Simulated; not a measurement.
# Response to strain in Cu3N

Consider Cu3N (space group Pm-3m, No. 221; a = 3.721 Å, relaxed at the level of theory below). Axes: x, y, z lie along the cube axes.

Strains are applied to the cell with its other strains held at zero, and any free atomic positions relax.

Level of theory: LDA, PAW, 420 eV (no SOC).

Candidates:
(a) uniaxial strain ε_zz = +1.20 %
(b) uniaxial strain ε_zz = +0.60 %
(c) uniaxial strain ε_zz = +2.40 %

Notes on the quantities. energy relative to the base: free energy F.

By how many meV/atom does each strain raise the energy relative to the base, the unstrained cell?

(b) uniaxial strain ε_zz = +0.60 % (+0.4 meV/atom), (a) uniaxial strain ε_zz = +1.20 % (+1.7 meV/atom), (c) uniaxial strain ε_zz = +2.40 % (+6.7 meV/atom)

No phonon test of stability was made. All final runs are without spin polarisation.
